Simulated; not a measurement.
Given:

End structure of O on the 1x1 (111) surface of fcc Au (the real clean face reconstructs), one in a 2x2 cell, started at the site 'hollow Au-Au-Au over Au at depth 4.8 Å':

```yaml
crystal:
  lattice:
    - [5.87918, 0.00000, 0.00000]
    - [-2.93959, 5.09152, 0.00000]
    - [0.00000, 0.00000, 26.50000]
  atoms:
    - { symbol: Au, position: [0.16667, 0.33333, 0.36414] }
    - { symbol: Au, position: [0.16667, 0.83333, 0.36414] }
    - { symbol: Au, position: [0.66667, 0.33333, 0.36414] }
    - { symbol: Au, position: [0.66667, 0.83333, 0.36414] }
    - { symbol: Au, position: [0.33333, 0.16667, 0.45529] }
    - { symbol: Au, position: [0.33333, 0.66667, 0.45529] }
    - { symbol: Au, position: [0.83333, 0.16667, 0.45529] }
    - { symbol: Au, position: [0.83333, 0.66667, 0.45529] }
    - { symbol: Au, position: [0.00425, 0.00213, 0.54427] }
    - { symbol: Au, position: [0.00000, 0.50000, 0.54836] }
    - { symbol: Au, position: [0.49787, 0.00213, 0.54427] }
    - { symbol: Au, position: [0.49787, 0.49575, 0.54427] }
    - { symbol: Au, position: [0.15644, 0.34356, 0.63933] }
    - { symbol: Au, position: [0.15644, 0.81288, 0.63933] }
    - { symbol: Au, position: [0.68712, 0.34356, 0.63933] }
    - { symbol: Au, position: [0.66667, 0.83333, 0.62943] }
    - { symbol: O, position: [0.33333, 0.16667, 0.68108] }
```

Slab: 17 atoms, 7.2 Å thick at the start under the adsorbate (thin: gaps and levels are the slab's own); k 6x6x1, smearing 0.1 eV, dipole-corrected; 8 atoms held, the rest relaxed; start symmetry kept, larger cells not searched; spin-polarised, no spin-orbit, no U, no dispersion correction. The starting moment vanished. At the end it is bonded to 3 Au. In PBE it is, or lies within 0.03 eV of, the lowest of the starts that converged.

A negative adsorption energy means that the adsorbate is more stable on the surface than in its reference.

Question: Give the change of the work function at the level PBE run with an electronic-structure code.

Answer: 0.61 eV

Question: What work function of the top face does PBE give?

Answer: 5.74 eV

Question: Predict the adsorption energy against ½ O2(g) from PBE.

Answer: -0.032 eV

Question: What change of the step from the bottom to the top vacuum level, against the clean slab does PBE give?

Answer: 0.54 eV
